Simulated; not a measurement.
Run on a (110) slab of ScAl3 (cut from a parent of space group no. 221; 8 atoms in the cell): self-consistent single point.

Method: RPBE-D4, default PAW files made with PBE (plane waves).

```
Al3Sc
1.0
    4.08781     0.00000     0.00000
    0.00000     5.78104     0.00000
    0.00000     0.00000    18.33580
Sc Al
2 6
Cartesian
  0.02051   3.56845   8.42919
  0.01247   0.73338  11.32749
  2.03145   5.00754   6.98257
  2.01619   2.18995   6.96355
  0.00202   0.70304   8.48104
  2.07171   2.22743   9.87645
  2.05136   5.08345   9.95229
 -0.03008   3.61088  11.33064
```

Reference input (self-consistent single point, DFT, PBE, plane waves, default PAW files): basis.ecutwfc = 30.9 Ry; kpoints.mp_grid.grid = 7 5 1; hamiltonian.xc = pbe; hamiltonian.pseudopotentials = {kind: paw} (the program's default PAW files); scf.occupations.method = fermi_dirac; scf.occupations.width = 0.0073 Ry; efield.axis = 3; efield.dipole_correction = true. This run's input differs from it in these lines:

Input:
```diff
@@ -19,3 +19,4 @@
 hamiltonian:
-  xc: pbe
+  xc: rpbe
+  dispersion: d4
   pseudopotentials: { kind: paw }
```

The program printed (abridged):

```
SCF iter   1: F=—  HF=-7525.725807 eV  |F-HF|=—  |Δ(HF+E_count)|=         —  Δρ=2.51e-3  dr2=5.49e-2  ethr=1.77e-3  p=0.081 e·Å  D=3.39e-2 V/Å  ΔV_dip=-0.62 eV  dr2_dipole=4.66e-3  V_vac-E_F(+/−)=3.47/4.10 eV  ⟨swp⟩=9.2  Hψ=3006  notcnv=0
all-band conjugate gradients solve this SCF's bands
efield: sawtooth ramp at fractional position 0.9489 (placed from the atoms, in the widest stretch of the axis that holds none …
   [... lines left out ...]
WARN: efield: at this solve's end the planar-averaged density reaches 1.14e-5 e/Å³ inside the ramp window [0.8943, 0.1034] (bound 1e-5 e/Å³) …
SCF 1 converged in 7 iterations: F = -7525.720941 eV  dr2 = 4.59e-8
Free energy (F): -7525.720941 eV
Internal energy: -7525.570762 eV  (E = F + TS)
E sigma→0 (E₀):  -7525.645851 eV
Entropy (-TS):   -0.150180 eV (-18.772 meV/atom)
Fermi energy:    0.368512 eV
Dipole field:    D = 0.023756 V/Å  (p = 0.056887 e·Å, saw-weighted, corrected)
Work function:   Φ+ = 3.5969 eV   Φ− = 4.0326 eV
Levels:          The Fermi level and band energies are counted from a zero that moves with the ramp; work functions are not
Vacuum region:   at the solve's end the planar-averaged density reaches 1.14e-5 e/Å³ inside the ramp window [0.8943, 0.1034] (bound 1e-5 e/Å³)
--- Forces (eV/Å), atoms counted from 1 ---
  atom   1  Sc    -0.17508972     0.46499589     0.05339192
  atom   2  Sc     0.01222281     0.12577545     0.21812198
  atom   3  Al     0.07566442     0.74073111     0.42437214
  atom   4  Al     0.12976762    -0.80442020     0.35993512
  atom   5  Al     0.00128418    -0.07361532    -1.07301493
  atom   6  Al    -0.13876692    -0.32724825     0.23157392
  atom   7  Al     0.00047148    -0.19395493    -0.20898757
  atom   8  Al     0.09444287     0.06774379    -0.00529146
```

The run converged in 7 iterations. Against the reference run the largest force moves little (1.083 to 1.076 eV/Å).

The starting cell comes from a database of computed structures (which also holds hypothetical and non-ambient phases and stackings), without a prior relaxation at this level. The slab is cut from that crystal, and its faces are unrelaxed. Its atoms were displaced at random. Forces in this geometry exceed 1 eV/Å.
